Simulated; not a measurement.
The reference is Ca in the fcc (Cu type) structure (space group Fm-3m, No. 225; a = 5.455 Å).

The other end (x = 1) is Ba in the fcc (Cu type) structure (space group Fm-3m, No. 225; a model cell, its experimental status unchecked): 58.30 Å³/atom, gap zero; this end may not be an ambient phase.

Calculations: Kohn–Sham DFT with the PBEsol functional, run with PAW and 420 eV plane waves, scalar-relativistic without spin-orbit coupling, earlier PAW set.

Base values:

* **Shortest interatomic distance**: 385.7 pm

Perturbation: Ba replaces 33.3 % of the Ca, ordered in a cell of 3 atoms (starting symmetry I4/mmm) and fully relaxed.

Starting cell:

```
CELL_PARAMETERS angstrom
      0.00000    -2.85384    -2.85384
      0.00000    -2.85384     2.85384
     -8.56152     2.85384     0.00000
ATOMIC_POSITIONS crystal
  Ca 0.00000 0.00000 0.00000
  Ba 0.33333 0.33333 0.66667
  Ca 0.66667 0.66667 0.33333
```

### Question
Predict the new mixing energy, deviation of the volume from the linear and shortest interatomic distance.

### Answer
The mixing energy amounts to +0.03 eV/atom (to 0.01 eV only: unlike meshes or grids) (against an end that may be hypothetical); the deviation of the volume from the linear (Vegard-type) interpolation is 0.0 %; the shortest interatomic distance decreases by 2.4 pm (385.7 pm → 383.3 pm).

Each cell is one ordered arrangement of few atoms, which overstates ordering effects compared with a random alloy. Stability against distortions was not tested. This is not the structure that Ba has at room temperature and ambient pressure.
